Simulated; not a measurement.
Take PbTiO₃ (space group P4mm, No. 99; a = 3.843 Å, c = 4.486 Å) as the base. Axes: x, y, z lie along a, b, c of the conventional cell.

Computed with r2SCAN, no spin-orbit coupling, earlier PAW set.

The change: the cell is compressed by 1.13 % along y with no lateral relaxation; the atoms relax in the strained cell.

**Question.** Predict the new largest internal atomic displacement, stress and energy relative to the base.

**Answer.** The largest internal atomic displacement is 0.011 Å; the stress (xx, yy, zz, yz, xz, xy; compression positive) amounts to (1.18, 2.58, 0.81, 0.00, 0.00, 0.00) GPa; the energy rises by 1.2 meV/atom.

Stability against distortions was not tested. The final runs are not spin-polarised.
